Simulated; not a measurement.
**BeS: thickness series**

Base system: BeS in the zinc blende structure (space group F-43m, No. 216; a = 4.8760 Å). Axes: x, y, z lie along the cube axes.

Free-standing slabs (2 atom(s) a layer) normal to [110] with 15 Å of vacuum; in-plane cell held at bulk.

Level of theory: PBE (plane waves to 420 eV, PAW, scalar-relativistic without spin-orbit coupling).

Candidates:
(a) 2 layers
(b) 3 layers
(c) 6 layers
(d) 7 layers
(e) 4 layers

Base values:

The smallest direct gap is 5.61 eV.

Problem. Order them by smallest direct gap, lowest first.

Solution. (b) 3 layers (2.51 eV), (d) 7 layers (3.34 eV), (c) 6 layers (3.50 eV), (e) 4 layers (3.73 eV), (a) 2 layers (4.60 eV)

Stability against distortions was not tested.

The program is a code for electronic structure.
